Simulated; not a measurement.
Surface energy of the (10-10) surface of 2H silicon carbide (a metastable polymorph) in its 1x1 cell (cut with top plane C + Si, bottom plane C + Si), relaxed from an ideal cut (the real face may reconstruct), outermost plane spacing 0.89 Å in the ideal cut, from a spin-polarised start, worked from total energies, which count from the potentials' own zero.

Level of theory: PBE (plane waves to 420 eV, PAW).

Set-up: 20 atoms, C10Si10, 11.6 Å thick at the start; mesh 8x5x1; 0.025 eV smearing; dipole correction on; all atoms relaxed; symmetry of the start imposed; spin-polarised from one start with parallel moments (other orders not tried), no spin-orbit, no U. The starting moment vanished.

```tsv
quantity	value
slab, C10Si10	-8866.9513 eV
bulk cell, C2Si2, on the slab's in-plane mesh	-1774.3086 eV
area of one face	15.689 Å²
```

### Question
What surface energy follows, as the mean over the slab's two faces?

### Answer
the slab holds N = 5 bulk cells, so E(slab) − N·E(bulk) = 4.592 eV. Divided by 2A = 31.38 Å² this is 146.3 meV/Å², and with 1 eV/Å² = 16.02 J/m², γ = 2.34 J/m².
